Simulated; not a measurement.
Cu on the 1x1 (001) surface of tetragonal MoSi2 (cut with top plane Si), one in a 2x2 cell, energies for each (41.4 Å²). Energies are against an atom of fcc Cu, without zero-point or thermal terms; each row is named by its start.

Host crystal: tetragonal MoSi2, a metal or without a clear band gap (PBE).

Level of theory: PBE (plane waves to 420 eV, PAW).

Model: 25-atom slab, 6.3 Å thick at the start under the adsorbate (thin: gaps and levels are the slab's own), 5x5x1 mesh, Fermi-Dirac 0.1 eV, dipole correction, 12 atoms held, the rest relaxed; each run with such symmetry as its start has; no spin, no spin-orbit, no U, no dispersion correction.

A negative adsorption energy means that the adsorbate is more stable on the surface than in its reference. Heights count from the host atoms within 0.3 Å of the top one.

```tsv
starting site	E_ads (eV)	height (Å)	nearest host atom (Å)	bonded to	Δ work function (eV)	lateral drift (Å)
top Si	1.39	2.25	Si 2.19	Si	-0.67	0.0
over Mo at depth 1.2 Å	0.60	1.24	Si 2.53	Mo + 4 Si	-0.16	0.0
bridge Si-Si (span 3.2 Å)	0.55	1.35	Si 2.21	2 Mo + 2 Si	-0.26	0.0
```
